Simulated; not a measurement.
Stackings of close-packed BN layers, whether or not another structure of BN lies lower:

A. BN, stacking ACBCBCBC
B. BN, stacking ACBABACAC
C. BN, stacking ACBACBABC
D. BN, stacking ACBABABABC

Computed with PBE (plane waves to 420 eV, PAW). No spin–orbit coupling; PBE gaps are too small against experiment.

Task: Order them by energy over the cubic form, lowest first.

Result: C (3.1 meV/atom), D (9.7 meV/atom), B (10.8 meV/atom), A (12.2 meV/atom)
